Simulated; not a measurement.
# V5Si3: pressure −2 GPa

The reference is V5Si3 (space group I4/mcm, No. 140; a = 9.309 Å, c = 4.677 Å).

Now apply this change: hydrostatic tension (pressure −2 GPa).

Calculations: PBEsol (PAW; 420 eV plane waves; without spin-orbit coupling). Settings: 9×9×9 k-points, 0.05 eV Fermi–Dirac smearing.

The volume per atom increases by 0.126 Å³ (12.67 Å³ → 12.79 Å³) and the density decreases by 0.05 g/cm³ (5.55 g/cm³ → 5.50 g/cm³). The lattice parameter a goes up by 2.87 pm, from 930.9 pm to 933.7 pm and the c/a ratio stays essentially unchanged (0.502 against 0.503). The shortest interatomic distance increases by 0.87 pm (233.9 pm → 234.7 pm) and the band gap is still zero.

Final structure:

```
V5Si3
1.0
   -4.66875     4.66875     2.34733
    4.66875    -4.66875     2.34733
    4.66875     4.66875    -2.34733
V Si
10 6
Cartesian
  0.69754   7.23786   0.00000
  3.97121  -2.56911   2.34733
  2.09964   0.69754   0.00000
  2.56911   3.97121   2.34733
  0.69754   2.09964   2.34733
  3.97121   2.56911   0.00000
  2.09964  -0.69754   2.34733
  2.56911   5.36628   0.00000
  4.66875   0.00000   1.17367
  0.00000   4.66875   1.17367
  6.21795   1.54921   0.00000
 -1.54921   3.11954   2.34733
  3.11954   1.54921   2.34733
  1.54921   3.11954   0.00000
  0.00000   0.00000   3.52100
  0.00000   0.00000   1.17367
```

Load acts through the strain it causes; cell and atoms are relaxed under it. Whether these cells are dynamically stable was not tested. Seeded moments were not kept for the base. All final runs are without spin polarisation.
